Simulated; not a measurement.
A computed series for PbTiO3: point defects

Base system: a 10-atom supercell of PbTiO3 (space group P4mm, No. 99) at its relaxed geometry.

```
CELL_PARAMETERS angstrom
      3.85890    -3.85890     0.00000
      0.00000     3.85890    -4.26915
      0.00000     3.85890     4.26915
ATOMIC_POSITIONS crystal
  Ti 0.50000 0.26685 0.73315
  Ti 0.50000 0.76685 0.23315
  Pb 0.00000 0.99668 0.00332
  Pb 0.00000 0.49668 0.50332
  O  0.50000 0.06060 0.93940
  O  0.50000 0.56060 0.43940
  O  0.50000 0.06144 0.43856
  O  0.50000 0.56144 0.93856
  O  0.00000 0.06144 0.43856
  O  0.00000 0.56144 0.93856
```

One neutral defect a cell, atoms relaxed at fixed cell.

Computed with PBEsol/PAW, no SOC, earlier PAW set.

| change | pressure | largest displacement of a host atom from its site in the perfect cell |
|---|---|---|
| perfect supercell | 0.0 GPa | – |
| Pb vacancy, symmetric start | -5.5 GPa | 0.10 Å |
| Ge on a Pb site | ? | ? |
| Ti interstitial (started 2.00 Å from the nearest host atom) | 20.8 GPa | 0.90 Å |
| Pd on a Pb site | 5.1 GPa | 0.07 Å |

Problem. What belongs in the blanks?

Solution. 
- Ge on a Pb site, pressure: -2.5 GPa
- Ge on a Pb site, largest displacement of a host atom from its site in the perfect cell: 0.29 Å

Other magnetic orders, which the real material may have, were not ruled out. The cell is small, so the values are those of an ordered compound at a high defect concentration; dilute-limit values will differ. A case with no gap was solved on a k-mesh chosen for an insulator, which is coarse for it. Defects with a symmetric start kept the site's symmetry and may sit on a saddle; the others started slightly shaken. The displacements leave out the added atom and are taken after removing the common shift of the host atoms: Pd moved far off the Pb site along the polar axis, much farther than any host atom in its cell, so its row is for a strongly off-centre Pd. Seeded moments were not kept for Ge on a Pb site, Ti interstitial (started 2.00 Å from the nearest host atom) and Pd on a Pb site. No Hubbard U is applied, and correlation can decide whether such a compound is a metal. Spin-polarised in the final run: Pb vacancy, Ge on a Pb site, Ti interstitial (started 2.00 Å from the nearest host atom) and Pd on a Pb site; the other runs are not.
